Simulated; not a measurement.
Related cells compared by their band gap.

Cell A: Si (diamond, Fd-3m), 2 atoms in the cell, k-point mesh 10×10×10 on the run's own vectors.
Space group Fd-3m, origin choice 1 (No. 227); a = b = c = 5.470 Å, α = β = γ = 90.00°

```csv
atom,site,symmetry,x,y,z
Si,8a,-43m,0.0000,0.0000,0.0000
```
(The calculation used a cell of 2 atoms; values per cell refer to that cell.)

Cell B: SrTiO3 (cubic perovskite, Pm-3m), 10 atoms in the cell, the relaxed perfect crystal repeated, atoms not moved again; spin state with PBE: run without spin, k-point mesh 3×6×6 on the run's own vectors.

All numbers come from an electronic-structure code, plane waves with PAW, the program's default PAW set, cutoff 420 eV, 500 eV for r2SCAN. The structures are at rest with PBE; other levels are single points on them. HSE06 runs on coarser k-point meshes, which give the PBE gaps of the finer ones within 0.03 eV. Neutral cells; Fermi-Dirac smearing of at most 0.05 eV in the solids, energies taken to zero width. The lattices are those relaxed with PBE, so at other levels the solids can be strained, which adds to the spread. Cells are local rest points, mostly with their start's symmetry. The runs are scalar-relativistic, without spin-orbit coupling. A dispersion term ran beside these levels; it doesn't touch the electrons. Gaps are highest filled to lowest empty Kohn-Sham level on the run's k-point mesh, states of defects and surfaces included; edges off the mesh make the true gap smaller, and under 0.08 eV counts as none; a gap is called direct where the least direct separation is within 0.02 eV of it.

### Question
What does PBE give for the band gap of each cell (eV)?

### Answer
```csv
system,PBE
A,0.62 (indirect)
B,1.84
```

With PBE the value of B exceeds that of A by 1.22 eV.

### Question
Does the picture change with the functional?

### Answer
| system | r2SCAN | HSE06 |
|---|---|---|
| A | 0.80 (indirect) | 1.17 |
| B | 2.21 | 3.26 |

With r2SCAN the value of B exceeds that of A by 1.41 eV. With HSE06 the value of B exceeds that of A by 2.09 eV.
